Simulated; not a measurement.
# TaS2, pressure series

Take TaS2 in the CdI2 type structure (space group P-3m1, No. 164; layered, stacked along the Cartesian z axis) as the base.

```xyz
3
Lattice="3.3672 0.0000 0.0000 -1.6836 2.9161 0.0000 0.0000 0.0000 5.9549" Properties=species:S:1:pos:R:3 pbc="T T T"
Ta     0.0000     0.0000     0.0000
S      0.0000     1.9440     1.5187
S      1.6836     0.9720     4.4361
```

Cell and atoms are relaxed at each pressure.

Method: r2SCAN+rVV10/PAW, no SOC, earlier PAW set.

Notes on the quantities. enthalpy: H = E + PV relative to the base's energy.

```
case              lattice parameter a       enthalpy  c/a ratio
----------------  -------------------  -------------  ---------
base                          3.367 Å              –      1.768
pressure −1 GPa               3.380 Å  -0.12 eV/atom      1.808
pressure 3 GPa                3.334 Å  +0.35 eV/atom      1.715
pressure 7 GPa                3.296 Å  +0.80 eV/atom      1.685
pressure 15 GPa               3.232 Å  +1.64 eV/atom      1.660
pressure 30 GPa               3.138 Å  +3.07 eV/atom      1.647
pressure 50 GPa               3.040 Å  +4.82 eV/atom      1.652
pressure 75 GPa               2.945 Å  +6.82 eV/atom      1.669
pressure 100 GPa              2.870 Å  +8.68 eV/atom      1.687
```

Load acts through the strain it causes; cell and atoms are relaxed under it. Stability against distortions was not tested. Competing high-pressure phases were not computed. The final runs are not spin-polarised. An odd electron count without spin: TaS2.
